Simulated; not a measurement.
Here is the system:

```
CELL_PARAMETERS angstrom
      3.05845     0.00000     0.00000
     -1.52923     2.64870     0.00000
      0.00000     0.00000     9.78673
ATOMIC_POSITIONS crystal
  Si 0.00000 0.00000 0.50109
  Si 0.00000 0.00000 0.00109
  Si 0.33333 0.66667 0.25088
  Si 0.66667 0.33333 0.75088
  C  0.00000 0.00000 0.31220
  C  0.00000 0.00000 0.81220
  C  0.33333 0.66667 0.06146
  C  0.66667 0.33333 0.56146
```

No spin polarisation.

Method: LDA, PAW, 420 eV (scalar-relativistic without spin-orbit coupling). Settings: 12×12×4 k-points, 0.05 eV Fermi–Dirac smearing.

Task: What valence-band top at Γ (three highest levels, from the VBM) does the calculation give?

Result: 0.00, -0.19, -0.19 eV.

Task: Estimate the band gap.

Result: 2.10 eV.

Task: What space group does the calculation give?

Result: P6_3mc (No. 186).

The cells carry an imposed strain or load. Whether these cells are dynamically stable was not tested. The cell was made from SiC (space group P6_3mc, No. 186) by this change: uniaxial strain ε_zz = −2.25 %.
